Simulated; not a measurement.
```yaml
crystal:
  lattice:
    - [-5.47601, 3.56451, 0.00721]
    - [5.47252, 3.55649, 0.01069]
    - [-0.00153, -3.57509, -5.99180]
  atoms:
    - { symbol: Ge, position: [0.69132, 0.49774, 0.42195] }
    - { symbol: Ge, position: [0.17272, 0.96916, 0.40986] }
    - { symbol: Ge, position: [0.80868, 0.00226, 0.57805] }
    - { symbol: Ge, position: [0.32728, 0.53084, 0.59014] }
    - { symbol: Ge, position: [0.74740, 0.43396, 0.91873] }
    - { symbol: Ge, position: [0.23504, 0.91027, 0.90337] }
    - { symbol: Ge, position: [0.75260, 0.06604, 0.08127] }
    - { symbol: Ge, position: [0.26496, 0.58973, 0.09663] }
    - { symbol: Ni, position: [0.53432, 0.03732, 0.30985] }
    - { symbol: Ni, position: [0.01868, 0.52504, 0.30631] }
    - { symbol: Ni, position: [0.96568, 0.46268, 0.69015] }
    - { symbol: Ni, position: [0.48132, 0.97496, 0.69369] }
    - { symbol: Ni, position: [0.78001, 0.77642, 0.80695] }
    - { symbol: Pt, position: [0.28061, 0.28026, 0.80585] }
    - { symbol: Ni, position: [0.71999, 0.72358, 0.19305] }
    - { symbol: Pt, position: [0.21939, 0.21974, 0.19415] }
```

The mixing enthalpy is taken against the end members in the MnP type type (which need not be the stable form of every end member), relaxed in the same cell and mesh.

Computed with PBE (plane waves to 420 eV, PAW). Scalar-relativistic, without spin–orbit coupling; the runs are not spin-polarised. Its k-point mesh 6×6×6, Fermi–Dirac width 0.05 eV.

Q: Give the composition and order of this alloy cell, and its volume, bond lengths and mixing enthalpy.

A: A 16-atom cell of (Ni,Pt)Ge started in the MnP type structure, site fractions Ni 0.750, Pt 0.250, short-range order 0.00 among the nearest mixed sites of the first mixed sublattice (0 is random, a negative value favours unlike neighbours), space group P-1 at the end.
- volume per atom: 14.58 Å³
- Ge–Ni bonds (within 1.22 times the sum of covalent radii): 2.468 Å on average, from 2.337 to 2.610 (36)
- Ge–Pt bonds (within 1.22 times the sum of covalent radii): 2.556 Å on average, from 2.488 to 2.617 (12)
- mixing enthalpy per site of the mixed sublattice: 7 meV
- departure of the mean lattice parameter from Vegard's line: +0.2 %
